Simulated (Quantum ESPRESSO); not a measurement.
Quantum ESPRESSO run on BaH2O2 (P2_1/c, 40 atoms in the cell): self-consistent single point

Level of theory: PBEsol, GBRV 1.5 ultrasoft (PBESOL) pseudopotentials (plane waves; Quantum ESPRESSO).

Input as run:

```fortran
&CONTROL
   calculation = 'scf'
   prefix = 'run'
   outdir = './work'
   pseudo_dir = './'
   tprnfor = .true.
   tstress = .true.
/
&SYSTEM
   ibrav = 0
   celldm(1) = 12.8504343345
   nat = 40
   ntyp = 3
   ecutwfc = 40
   ecutrho = 200
   occupations = 'smearing'
   smearing = 'gauss'
   degauss = 0.00147
/
&ELECTRONS
   conv_thr = 1e-10
   mixing_beta = 0.7
/
ATOMIC_SPECIES
Ba   137.3270  ba_pbesol_v1.uspp.F.UPF
H      1.0080  h_pbesol_v1.4.uspp.F.UPF
O     15.9990  o_pbesol_v1.2.uspp.F.UPF
ATOMIC_POSITIONS {crystal}
Ba    0.3455600000    0.8686600000    0.0982700000
Ba    0.6544400000    0.1313400000    0.9017300000
Ba    0.6544400000    0.3686600000    0.4017300000
Ba    0.3455600000    0.6313400000    0.5982700000
Ba    0.9678600000    0.9737200000    0.6731400000
Ba    0.0321400000    0.0262800000    0.3268600000
Ba    0.0321400000    0.4737200000    0.8268600000
Ba    0.9678600000    0.5262800000    0.1731400000
H     0.5349000000    0.9653300000    0.3841900000
H     0.4651000000    0.0346700000    0.6158100000
H     0.4651000000    0.4653300000    0.1158100000
H     0.5349000000    0.5346700000    0.8841900000
H     0.2022000000    0.1673600000    0.9747200000
H     0.7978000000    0.8326400000    0.0252800000
H     0.7978000000    0.6673600000    0.5252800000
H     0.2022000000    0.3326400000    0.4747200000
H     0.2501700000    0.1911100000    0.1846300000
H     0.7498300000    0.8088900000    0.8153700000
H     0.7498300000    0.6911100000    0.3153700000
H     0.2501700000    0.3088900000    0.6846300000
H     0.5594100000    0.2668200000    0.6030500000
H     0.4405900000    0.7331800000    0.3969500000
H     0.4405900000    0.7668200000    0.8969500000
H     0.5594100000    0.2331800000    0.1030500000
O     0.6383500000    0.0364200000    0.3714400000
O     0.3616500000    0.9635800000    0.6285600000
O     0.3616500000    0.5364200000    0.1285600000
O     0.6383500000    0.4635800000    0.8714400000
O     0.2728800000    0.1546700000    0.9168700000
O     0.7271200000    0.8453300000    0.0831300000
O     0.7271200000    0.6546700000    0.5831300000
O     0.2728800000    0.3453300000    0.4168700000
O     0.1004600000    0.1592300000    0.1012900000
O     0.8995400000    0.8407700000    0.8987100000
O     0.8995400000    0.6592300000    0.3987100000
O     0.1004600000    0.3407700000    0.6012900000
O     0.7120300000    0.2221300000    0.6762200000
O     0.2879700000    0.7778700000    0.3237800000
O     0.2879700000    0.7221300000    0.8237800000
O     0.7120300000    0.2778700000    0.1762200000
K_POINTS {automatic}
3 2 2  0 0 0
CELL_PARAMETERS {alat}
   1.0000000000     0.0000000000     0.0000000000
   0.0000000000     1.1754955069     0.0000000000
  -0.8628893421     0.0000000000     1.3435260392
```

Output (repeated stretches shortened):

```
     Message from routine setup:
     using ibrav=0 with symmetry is DISCOURAGED, use correct ibrav instead
     G-vector sticks info
     --------------------
     sticks:   dense  smooth     PW     G-vecs:    dense   smooth      PW
     Sum        3075    2459    673               159991   114453   16353

     bravais-lattice index     =            0
     lattice parameter (alat)  =      12.8504  a.u.
     unit-cell volume          =    3351.3554 (a.u.)^3
     number of atoms/cell      =           40
     number of atomic types    =            3
     number of electrons       =       192.00
     number of Kohn-Sham states=          115
     kinetic-energy cutoff     =      40.0000  Ry
     charge density cutoff     =     200.0000  Ry
     scf convergence threshold =      1.0E-10
     mixing beta               =       0.7000
     number of iterations used =            8  plain     mixing
     Exchange-correlation= SLA  PW   PSX  PSC
                           (   1   4  10   8   0   0   0)

     crystal axes: (cart. coord. in units of alat)
               a(1) = (   1.000000   0.000000   0.000000 )
               a(2) = (   0.000000   1.175496   0.000000 )
               a(3) = (  -0.862889   0.000000   1.343526 )

     reciprocal axes: (cart. coord. in units 2 pi/alat)
               b(1) = (  1.000000 -0.000000  0.642257 )
               b(2) = (  0.000000  0.850705 -0.000000 )
               b(3) = (  0.000000  0.000000  0.744310 )

     ./ba_pbesol_v1.uspp.F.UPF
     Pseudo is Ultrasoft + core correction, Zval = 10.0
     Using radial grid of  907 points,  7 beta functions with:
     Q(r) pseudized with  6 coefficients,  rinner =    1.700   1.700   1.700
                                                       1.700   1.700   1.700
                                                       1.700

     ./h_pbesol_v1.4.uspp.F.UPF
     Pseudo is Ultrasoft, Zval =  1.0
   [... lines left out ...]
        38        O      tau(  38) = (   0.0085837   0.9143827   0.4350069  )
        39        O      tau(  39) = (  -0.4228610   0.8488606   1.1067699  )
        40        O      tau(  40) = (   0.5599716   0.3266349   0.2367562  )

     number of k points=     8  Gaussian smearing, width (Ry)=  0.0015
                       cart. coord. in units 2pi/alat
        k(    1) = (   0.0000000   0.0000000   0.0000000), wk =   0.1666667
        k(    2) = (   0.0000000   0.0000000  -0.3721550), wk =   0.1666667
        k(    3) = (   0.0000000  -0.4253525   0.0000000), wk =   0.1666667
        k(    4) = (   0.0000000  -0.4253525  -0.3721550), wk =   0.1666667
        k(    5) = (   0.3333333   0.0000000   0.2140858), wk =   0.3333333
        k(    6) = (   0.3333333   0.0000000  -0.1580693), wk =   0.3333333
        k(    7) = (   0.3333333  -0.4253525   0.2140858), wk =   0.3333333
        k(    8) = (   0.3333333  -0.4253525  -0.1580693), wk =   0.3333333

     Dense  grid:   159991 G-vectors     FFT dimensions: (  60,  72,  96)

     Smooth grid:   114453 G-vectors     FFT dimensions: (  54,  64,  90)

     Initial potential from superposition of free atoms

     starting charge     191.8893, renormalised to     192.0000

     negative rho (up, down):  7.691E-01 0.000E+00
     Self-consistent Calculation

     iteration #  1     ecut=    40.00 Ry     beta= 0.70
     Davidson diagonalization with overlap
     ethr =  1.00E-02,  avg # of iterations =  2.0

     negative rho (up, down):  7.366E-01 0.000E+00

     total energy              =   -1095.00457965 Ry
     estimated scf accuracy    <       7.13289563 Ry

     iteration #  2     ecut=    40.00 Ry     beta= 0.70
     Davidson diagonalization with overlap
     ethr =  3.72E-03,  avg # of iterations =  3.0

     negative rho (up, down):  7.231E-01 0.000E+00

     total energy              =   -1096.21879308 Ry
     estimated scf accuracy    <      11.38419195 Ry

     iteration #  3     ecut=    40.00 Ry     beta= 0.70
     Davidson diagonalization with overlap
     ethr =  3.72E-03,  avg # of iterations =  2.0

     negative rho (up, down):  7.097E-01 0.000E+00

     total energy              =   -1098.32476371 Ry
     estimated scf accuracy    <       0.05567041 Ry

   [... 11 blocks of this kind left out ...]

     iteration # 15     ecut=    40.00 Ry     beta= 0.70
     Davidson diagonalization with overlap
     ethr =  2.54E-13,  avg # of iterations =  2.0

     negative rho (up, down):  7.120E-01 0.000E+00

     total energy              =   -1098.37429690 Ry
     estimated scf accuracy    <          1.5E-10 Ry

     iteration # 16     ecut=    40.00 Ry     beta= 0.70
     Davidson diagonalization with overlap
     ethr =  1.00E-13,  avg # of iterations =  2.0

     negative rho (up, down):  7.120E-01 0.000E+00
     End of self-consistent calculation

          k = 0.0000 0.0000 0.0000 ( 14283 PWs)   bands (ev):

   -19.5876 -19.5298 -19.5156 -19.4850 -19.3159 -19.3096 -19.2914 -19.2820
   -12.1734 -12.1351 -12.1035 -12.1008 -11.8927 -11.7777 -11.7713 -11.7429
   -11.6262 -11.6233 -11.5832 -11.5684 -11.4557 -11.4359 -11.3131 -11.2850
    -5.0437  -5.0060  -5.0023  -4.9773  -4.8993  -4.8958  -4.8421  -4.8212
    -4.8063  -4.7913  -4.7776  -4.6837  -4.6690  -4.6473  -4.5911  -4.5900
    -4.5559  -4.4955  -4.4820  -4.4495  -4.4310  -4.3963  -4.3869  -4.3724
     0.5597   0.6058   0.7487   0.7869   0.9148   0.9239   0.9245   0.9395
     1.0107   1.0417   1.0689   1.1356   1.1581   1.2199   1.3738   1.5452
     3.7154   3.7186   3.8009   3.8970   4.0669   4.0826   4.0964   4.1629
     4.2186   4.2458   4.2688   4.2812   4.4014   4.4094   4.4404   4.4469
     4.5292   4.5395   4.5489   4.6034   4.6353   4.7030   4.7476   4.7733
     4.8896   4.9383   5.0092   5.0142   5.0231   5.1345   5.1644   5.1964
     9.5034  10.5295  10.5885  10.7518  10.7531  10.7877  11.0043  11.3015
    11.3380  11.3751  11.4112  11.5151  11.7130  11.8715  12.0364  12.0800
    12.1719  12.4964  12.5034

          k = 0.0000 0.0000-0.3722 ( 14254 PWs)   bands (ev):

   -19.5619 -19.5619 -19.4974 -19.4974 -19.3145 -19.3145 -19.2848 -19.2848
   -12.1376 -12.1376 -12.1191 -12.1191 -11.8345 -11.8345 -11.7487 -11.7487
   -11.6177 -11.6177 -11.5942 -11.5942 -11.4161 -11.4161 -11.3274 -11.3274
    -5.0732  -5.0732  -4.9738  -4.9738  -4.9101  -4.9101  -4.8375  -4.8375
    -4.8050  -4.8050  -4.7511  -4.7511  -4.6138  -4.6138  -4.5631  -4.5631
    -4.5414  -4.5414  -4.4613  -4.4613  -4.4362  -4.4362  -4.3297  -4.3297
     0.6456   0.6456   0.7577   0.7577   0.9035   0.9035   0.9287   0.9287
     1.0103   1.0103   1.0972   1.0972   1.1752   1.1752   1.4630   1.4630
     3.6558   3.6558   3.8934   3.8934   4.0143   4.0143   4.1207   4.1207
     4.1660   4.1660   4.3168   4.3168   4.3793   4.3793   4.4458   4.4458
     4.6101   4.6101   4.6630   4.6630   4.7200   4.7200   4.8140   4.8140
     4.8476   4.8476   4.9015   4.9015   5.0634   5.0634   5.1748   5.1748
   [... lines left out ...]
     the Fermi energy is     8.6575 ev
!    total energy              =   -1098.37429690 Ry
   [... lines left out ...]

     negative rho (up, down):  7.120E-01 0.000E+00

     Forces acting on atoms (cartesian axes, Ry/au):

     atom    1 type  1   force =    -0.00173804   -0.00141415   -0.00245465
     atom    2 type  1   force =     0.00173804    0.00141415    0.00245465
     atom    3 type  1   force =     0.00173804   -0.00141415    0.00245465
     atom    4 type  1   force =    -0.00173804    0.00141415   -0.00245465
     atom    5 type  1   force =     0.00573703   -0.00016922    0.00122722
     atom    6 type  1   force =    -0.00573703    0.00016922   -0.00122722
   [... 29 lines left out ...]
     atom   36 type  3   force =    -0.02561488    0.01318336   -0.03395864
     atom   37 type  3   force =     0.02796609   -0.01845610    0.02932447
     atom   38 type  3   force =    -0.02796609    0.01845610   -0.02932447
     atom   39 type  3   force =    -0.02796609   -0.01845610   -0.02932447
     atom   40 type  3   force =     0.02796609    0.01845610    0.02932447

     Total force =     0.253241     Total SCF correction =     0.000004

     negative rho (up, down):  7.120E-01 0.000E+00
          total   stress  (Ry/bohr**3)                   (kbar)     P=        6.63
   0.00009588   0.00000000   0.00003743           14.10        0.00        5.51
   0.00000000  -0.00002819   0.00000000            0.00       -4.15        0.00
   0.00003743   0.00000000   0.00006750            5.51        0.00        9.93

   JOB DONE.
```

The run converged in 16 iterations.

The starting cell comes from a database of computed structures (which also holds hypothetical and non-ambient phases and stackings), without a prior relaxation at this level. Its lattice was rescaled by a random factor within 2.5 % of one. Forces in this geometry exceed 1 eV/Å.

Cost on one core of a shared machine: roughly 10 min.
